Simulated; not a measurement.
Start of a relaxation of HfS2 on ZrS2 (ZrS2 octahedral (1T); HfS2 octahedral (1T); with S of the lower layer towards S of the upper; layers strained to one cell):

```yaml
crystal:
  lattice:
    - [3.64892, 0.00000, 0.00000]
    - [-1.82446, 3.16006, 0.00000]
    - [0.00000, 0.00000, 26.90000]
  atoms:
    - { symbol: S, position: [0.66667, 0.33333, 0.33457] }
    - { symbol: Zr, position: [0.00000, 0.00000, 0.38848] }
    - { symbol: S, position: [0.33333, 0.66667, 0.44238] }
    - { symbol: S, position: [0.33333, 0.66667, 0.55762] }
    - { symbol: Hf, position: [0.66667, 0.33333, 0.61152] }
    - { symbol: S, position: [0.00000, 0.00000, 0.66543] }
```

Calculation: PBE (plane waves to 420 eV, PAW). Spin–orbit coupling is left out. Its k-point mesh 9×9×1, Fermi–Dirac width 0.01 eV. A dipole correction is on.

Without a dispersion term the force test is met over a range of spacings. Held fixed: the whole cell; free forces relaxed under 0.012 eV/Å.

What does it relax into, and how much energy is released?

The energy falls by 0.112 eV, and the end has space group P3m1, which the start had and the run cannot lower; the largest move of an atom within the cell is 0.621 Å (S1).

```yaml
crystal:
  lattice:
    - [3.64892, 0.00000, 0.00000]
    - [-1.82446, 3.16006, 0.00000]
    - [0.00000, 0.00000, 26.90000]
  atoms:
    - { symbol: S, position: [0.66667, 0.33333, 0.31149] }
    - { symbol: Zr, position: [0.00000, 0.00000, 0.36595] }
    - { symbol: S, position: [0.33333, 0.66667, 0.42042] }
    - { symbol: S, position: [0.33333, 0.66667, 0.58023] }
    - { symbol: Hf, position: [0.66667, 0.33333, 0.63405] }
    - { symbol: S, position: [0.00000, 0.00000, 0.68786] }
```
